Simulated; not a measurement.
Subject: the energy of configuration A over configuration B. The value is E(A) − E(B).

Cell A: a supercell of 64 sites of Al (fcc, Fm-3m) with one empty Al site amid 11 Al and the Cr; Cr on an Al site (11 Al at 2.73–2.80 Å); the closest two of these centres are 3.0 Å apart; spin state with PBE: net moment 2.4 μB a cell, k-point mesh 4×4×4.
```xyz
63
Lattice="11.4285 0.0000 0.0000 5.7142 9.8973 0.0000 5.7142 3.2991 9.3313" Properties=species:S:1:pos:R:3 pbc="T T T"
Al     0.0024    -0.0042     0.0000
Al     1.4207     0.8234     2.3222
Al     2.8758     1.6172     4.6656
Al     4.2908     2.4805     7.0091
Al     1.4264     2.4686    -0.0045
Al     2.8500     3.3070     2.3289
Al    15.7115     4.1343     4.6690
Al     5.7185     4.9467     7.0044
Al     2.8674     4.9488    -0.0108
Al     4.2790     5.7764     2.3359
Al     5.7281     6.6005     4.6608
Al     7.1665     7.4292     6.9818
Al     4.2863     7.4302     0.0094
Al     5.7048     8.2492     2.3258
Al    18.6020     9.0818     4.6650
Al     8.5846     9.8965     6.9692
Al     2.8506     0.0031    -0.0094
Al     4.2798     0.8129     2.3620
Al    11.4051    11.5249     4.6663
Al     7.1463     2.4832     7.0055
Al     4.2885     2.4859    -0.0306
Al     5.7153     3.3135     2.3271
Al     7.1659     4.1471     4.6681
Al     8.5642     4.9520     7.0017
Al     5.7160     4.9484    -0.0197
Al     7.1598     5.7820     2.3381
Al     8.7007     6.6836     4.6422
Al    10.0591     7.4678     6.8604
Al     7.1373     7.4326     0.0000
Al     8.5586     8.2783     2.3388
Al    11.4084     9.9236     6.9925
Al     5.7089    -0.0088     0.0108
Al     7.1256     0.8073     2.3495
Al     8.5624     1.6387     4.6705
Al    10.0006     2.4816     6.9954
Al     7.1382     2.4715    -0.0077
Al     8.5761     3.3017     2.3405
Al    10.0256     4.1558     4.6702
Al    11.4284     4.9657     6.9609
Al     8.5716     4.9483     0.0000
Al    10.0363     5.7730     2.3771
Cr    11.4882     6.4947     4.6656
Al    12.8392     7.3913     6.9542
Al     9.9993     7.4213     0.0197
Al    11.3600     8.2190     2.4709
Al    12.7184     9.0032     4.6890
Al    14.2697     9.8868     6.9932
Al     8.5773    -0.0010     0.0045
Al    15.7137    10.7174     2.3269
Al    17.1350    11.5544     4.6623
Al    12.8537     2.4844     7.0024
Al    10.0047     2.4660     0.0000
Al    11.4297     3.2764     2.3183
Al    12.8538     4.1294     4.6656
Al    14.3046     4.9362     7.0130
Al    11.4332     4.9512     0.0077
Al    12.8423     5.7820     2.3704
Al    14.2450     6.5919     4.6611
Al    15.7095     7.4201     6.9908
Al    12.8456     7.4263     0.0306
Al    14.2862     8.2556     2.3296
Al    15.6825     9.0642     4.6632
Al    17.1297     9.9036     7.0042
```

Cell B: a supercell of 64 sites of Al (fcc, Fm-3m) with one empty Al site amid 12 Al; Cr on an Al site (12 Al at 2.77–2.83 Å); the closest two of these centres are 4.0 Å apart; spin state with PBE: net moment 2.0 μB a cell, k-point mesh 4×4×4.
```
CELL_PARAMETERS angstrom
     11.42845     0.00000     0.00000
      5.71423     9.89733     0.00000
      5.71423     3.29911     9.33129
ATOMIC_POSITIONS crystal
  Al 0.99967 0.00033 0.99967
  Al 0.00004 0.99996 0.24923
  Al 0.00021 0.99979 0.50017
  Al 0.99566 0.00434 0.75033
  Al 0.99965 0.24959 0.99965
  Al 0.99869 0.25072 0.24998
  Al 0.99527 0.25054 0.50366
  Al 0.99566 0.24967 0.75033
  Al 0.99947 0.50053 0.99947
  Al 0.99869 0.50061 0.24998
  Al 0.00021 0.49983 0.50017
  Al 0.00142 0.49971 0.74943
  Al 0.99965 0.75111 0.99965
  Al 0.00004 0.75077 0.24923
  Al 0.00179 0.74901 0.50019
  Al 0.00142 0.74944 0.74943
  Al 0.24923 0.99996 0.00004
  Al 0.25099 0.99821 0.25099
  Al 0.25056 0.99858 0.50029
  Al 0.24889 0.00035 0.75041
  Al 0.24998 0.25072 0.99869
  Al 0.24974 0.25026 0.24974
  Al 0.25056 0.25057 0.50029
  Al 0.24748 0.24843 0.75157
  Al 0.24998 0.50061 0.99869
  Al 0.25099 0.49981 0.25099
  Al 0.25597 0.49912 0.50088
  Al 0.25504 0.49953 0.74591
  Al 0.24923 0.75077 0.00004
  Al 0.24903 0.75097 0.24903
  Al 0.25597 0.74403 0.50088
  Al 0.24748 0.75252 0.75157
  Al 0.50017 0.99979 0.00021
  Al 0.50029 0.99858 0.25056
  Al 0.49947 0.00053 0.49947
  Al 0.49939 0.00131 0.74928
  Al 0.50366 0.25054 0.99527
  Al 0.50029 0.25057 0.25056
  Al 0.50047 0.25409 0.50047
  Al 0.50190 0.25394 0.74606
  Al 0.50017 0.49983 0.00021
  Al 0.50088 0.49912 0.25597
  Cr 0.50348 0.49652 0.50348
  Al 0.50190 0.49810 0.74606
  Al 0.50019 0.74901 0.00179
  Al 0.50088 0.74403 0.25597
  Al 0.50047 0.74496 0.50047
  Al 0.49939 0.75002 0.74928
  Al 0.75033 0.00434 0.99566
  Al 0.75041 0.00035 0.24889
  Al 0.74928 0.00131 0.49939
  Al 0.74946 0.00473 0.74946
  Al 0.75033 0.24967 0.99566
  Al 0.75157 0.24843 0.24748
  Al 0.74606 0.25394 0.50190
  Al 0.74943 0.49971 0.00142
  Al 0.74591 0.49953 0.25504
  Al 0.74606 0.49810 0.50190
  Al 0.74946 0.49634 0.74946
  Al 0.74943 0.74944 0.00142
  Al 0.75157 0.75252 0.24748
  Al 0.74928 0.75002 0.49939
  Al 0.74974 0.75026 0.74974
```

Computed with an electronic-structure code (plane waves, PAW), its PAW set soft_1, cutoff 420 eV, 500 eV for r2SCAN. The structures are at rest with PBE, within the held lattices; other levels are single points on them. Neutral cells; Fermi-Dirac smearing of at most 0.10 eV in the solids, energies taken to zero width. The lattices are those relaxed with PBE, so at other levels the solids can be strained, which adds to the spread. Larger cells are relaxed from a start prepared with the learned potential CHGNet, on a coarser mesh till forces fall under 0.03 eV/Å, which some starts already meet. A dispersion term (D3(BJ), or D4 for r2SCAN) was computed beside these levels and is taken off wherever the name lacks it. Space groups of crystals are read within 0.01 Å. Static lattices, no vibrational contributions. Cells are local rest points, mostly with their start's symmetry. No search over spin orders was made beyond those shown. Values are for these cell sizes. The state moves with the level: A has a net moment of 3.2 μB with r2SCAN and 2.4 μB with PBE; B has a net moment of 3.0 μB with r2SCAN and 2.0 μB with PBE. Cell A has symmetry Imm2 within 0.02 Å and got no random move, so less symmetric positions, which may lie lower, weren't tried. Cell B has symmetry I4mm within 0.02 Å and got no random move, so less symmetric positions, which may lie lower, weren't tried.

Question: What is the computed value (PBE)?

Answer: 0.22 eV for A less B, so B lies lower.

Question: How does the value move with the functional?

Answer: 
```tsv
Method	value (eV)	less PBE
r2SCAN	0.20	-0.02
```

The levels shown span only 0.02 eV, too little to tell them apart.

The program is a first-principles code.
